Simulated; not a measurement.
Take Ni3Sn2S2 (space group R-3m, No. 166; a = 5.424 Å, c = 13.031 Å (hexagonal axes); non-magnetic) as the base.

Computed with plane-wave PAW DFT at the PBEsol level (unnamed code 420 eV), scalar-relativistic without spin-orbit coupling.

Base values:

| Quantity | Result |
|---|---|
| Lattice parameter a | 5.424 Å |

The change: a hydrostatic pressure of 0.3 GPa.

Q: How does this affect the lattice parameter a?

A: The lattice parameter a drops by 0.007 Å to 5.417 Å.

Load acts through the strain it causes; cell and atoms are relaxed under it. No phonon test of stability was made. Seeded moments were not kept for the base. The final runs are not spin-polarised.
